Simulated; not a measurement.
Band-edge transport in semiconductors and insulators: AgI (F-43m) under several functionals (unnamed code without spin-orbit coupling). The PBE cell:

```
CELL_PARAMETERS angstrom
      0.00000     3.31415     3.31415
      3.31415     0.00000     3.31415
      3.31415     3.31415     0.00000
ATOMIC_POSITIONS crystal
  Ag 0.00000 0.00000 0.00000
  I  0.75000 0.75000 0.75000
```

```json
[
 {"Functional": "PBE", "cell relaxed with": "PBE", "volume (Å³/atom)": "36.40", "band gap": "1.35 eV", "electron conductivity mass": "0.194 mₑ", "hole conductivity mass": "0.90 mₑ", "Seebeck coefficient, n-type 1e19 cm⁻³": "-111 μV/K"},
 {"Functional": "PBEsol", "cell relaxed with": "PBEsol", "volume (Å³/atom)": "33.54", "band gap": "1.20 eV", "electron conductivity mass": "0.168 mₑ", "hole conductivity mass": "0.77 mₑ", "Seebeck coefficient, n-type 1e19 cm⁻³": "-99 μV/K"},
 {"Functional": "r2SCAN", "cell relaxed with": "PBEsol", "volume (Å³/atom)": "33.54", "band gap": "1.82 eV", "electron conductivity mass": "0.21 mₑ", "hole conductivity mass": "0.79 mₑ", "Seebeck coefficient, n-type 1e19 cm⁻³": "-118 μV/K"}
]
```

For the band gap, PBE gives 1.35 eV and r2SCAN 1.82 eV: PBE lies 26 % below.

The PBE and r2SCAN rows stand on cells whose volumes differ by 8.5 %, so the difference holds the effect of the cell as well as that of the functional.

Masses are for dilute carriers at 300 K, harmonic means over directions unless an axis is named. Seebeck coefficients are for the stated density at 300 K, with one relaxation time for all states and whether or not that doping can be reached. Spin-orbit coupling is left out; without it the gap and masses of crystals with these elements can be far off.
